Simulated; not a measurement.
Point defects in TiB2

The reference is a 24-atom supercell of TiB2 (space group P6/mmm, No. 191; a = 3.017 Å, c = 3.185 Å) at its relaxed geometry.

One neutral defect a cell, atoms relaxed at fixed cell.

Computed with PBEsol (PAW; 420 eV plane waves; without spin-orbit coupling).

```csv
change,largest displacement of a host atom from its site in the perfect cell,pressure
perfect supercell,–,0.0 GPa
H interstitial (started 1.59 Å from the nearest host atom),0.06 Å,3.7 GPa
Tm on a Ti site,0.05 Å,9.8 GPa
B vacancy,0.04 Å,-0.6 GPa
B on a Ti site (antisite),…,…
Ca on a Ti site,0.06 Å,10.3 GPa
```

### Question
Complete the table.

### Answer

- B on a Ti site (antisite), largest displacement of a host atom from its site in the perfect cell: 0.13 Å
- B on a Ti site (antisite), pressure: -1.0 GPa

The antisite B itself doesn't stay on the Ti site: it relaxes far off centre within the Ti plane. The displacement above counts only the host atoms, not this B.

The magnetic state is the one reached from the starting moments; the real material's order can differ, and small cells can't hold many antiferromagnetic ones. Open 4f shells without U are poorly described, and the f state was not checked. In so small a cell the defect repeats every few ångströms: this is an ordered compound, not a dilute defect. A case with no gap was solved on a k-mesh chosen for an insulator, which is coarse for it. Spin-polarised in the final run: Tm on a Ti site; the other runs are not.
